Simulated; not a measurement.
```
CELL_PARAMETERS angstrom
      3.53375     0.00000     0.00000
     -1.76687     3.06031     0.00000
      0.00000     0.00000    28.81710
ATOMIC_POSITIONS crystal
  Tl 0.00000 0.00000 0.00015
  Tl 0.33333 0.66667 0.09923
  Tl 0.66667 0.33333 0.20001
  Tl 0.00000 0.00000 0.29982
  Tl 0.33333 0.66667 0.40000
  Tl 0.66667 0.33333 0.50018
  Tl 0.00000 0.00000 0.59999
  Tl 0.33333 0.66667 0.70077
  Tl 0.66667 0.33333 0.79985
  Tl 0.33333 0.66667 0.90000
```

Calculation: PBE (plane waves to 420 eV, PAW). Spin–orbit coupling is left out; with an element this heavy it may change a small fault energy. Its k-point mesh 27×27×5, Fermi–Dirac width 0.1 eV.

Task: This stack holds a planar fault. Which, and at what energy?

Result: 1 × extrinsic fault in 3C of Tl (in a parent form that need not be the stable one), layers hccccccchc; about -25 mJ/m² each.
